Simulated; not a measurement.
# Element substitutions in Se

The reference is Se (space group P3_121, No. 152; a = 4.0394 Å, c = 5.1207 Å; made of chains).

Each row replaces one element on all its sites; cell and atoms are relaxed.

Levels (PAW): PBEsol (420 eV, no spin-orbit coupling); r2SCAN (500 eV, no SOC).

Pressures by level, all at the geometries relaxed with PBEsol:

```
case      PBEsol   r2SCAN
-------  -------  -------
base     0.0 GPa  1.9 GPa
Se → As  0.0 GPa  1.5 GPa
Se → Ge  0.0 GPa  1.2 GPa
```

Single points use the geometry relaxed with PBEsol. Their cutoffs differ, which shifts pressures a little. No phonon test of stability was made. As relaxed here, Ge is a hypothetical phase, not in the database extracts checked. For As in this form, whether it has been made was not checked. As and Ge both relaxed to the simple cubic structure (Pm-3m, one atom per cell), so their rows no longer describe the chains of Se. No dispersion term is included in the PBEsol runs. This is not the structure that As has at room temperature and ambient pressure.
